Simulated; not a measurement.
Equilibrium lattice constant a of Y₂C (R-3m, No. 166) at several levels of theory

No measured value is used here.

```csv
level (code),value (Å)
LDA,3.525
PBE,3.608
PBEsol,3.563
PBE-D3(BJ),?
PBE-D4,?
r²SCAN,3.618
r²SCAN-D4,3.610
r²SCAN+rVV10,3.609
```

Question: Complete the blanks.

Answer: 
- PBE-D3(BJ), value (Å): 3.575
- PBE-D4, value (Å): 3.581

The program's density-functional and Hartree–Fock values are scalar-relativistic unless marked +SOC, with PAW data made under PBE.
